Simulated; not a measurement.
**Carrier properties of BAs (I-4m2)**

Given:

```
CELL_PARAMETERS angstrom
      0.00000     2.31799     2.41783
      2.31799     0.00000     2.41783
      2.31799     2.31799     0.00000
ATOMIC_POSITIONS crystal
  B  0.00000 0.00000 0.00000
  As 0.25000 0.25000 0.25000
```

All values below come from PBE with spin-orbit coupling, rigid bands (plane waves, PAW). Condition of this run: biaxial stress in (001) of 9.6 GPa (compression positive) (the target of the relaxation). Cell: cell and atoms relaxed with PBEsol, then loaded as said.

```json
{
  "band_gap": "0.75 eV",
  "electron conductivity mass (300 K, dilute)": "0.37 (x), 0.37 (y), 0.23 (z) mₑ",
  "hole conductivity mass (300 K, dilute)": "0.33 (x), 0.33 (y), 0.24 (z) mₑ",
  "effective density of states N_c (300 K)": "2.3e19 cm⁻³",
  "effective density of states N_v (300 K)": "4.4e18 cm⁻³",
  "density_of_states_mass_electrons": "0.96 mₑ",
  "density_of_states_mass_holes": "0.31 mₑ",
  "Seebeck coefficient, n-type 1e19 cm⁻³, 300 K": "-289 μV/K",
  "best n-type power factor at 300 K for τ = 10 fs (best axis; densities from 1e16 to 1e21 cm⁻³ tried, whether or not they can be reached)": "16.1 μW/(cm·K²) at 1e20 cm⁻³",
  "Seebeck coefficient, p-type 1e19 cm⁻³, 300 K": "205 μV/K",
  "best p-type power factor at 300 K for τ = 10 fs (best axis; densities from 1e16 to 1e21 cm⁻³ tried, whether or not they can be reached)": "6.6 μW/(cm·K²) at 1e20 cm⁻³"
}
```

Rigid bands; masses and Seebeck coefficients take one relaxation time τ for all states and one kind of carrier; polarons and phonon drag are left out. Geometry: cell and atoms relaxed with PBEsol.
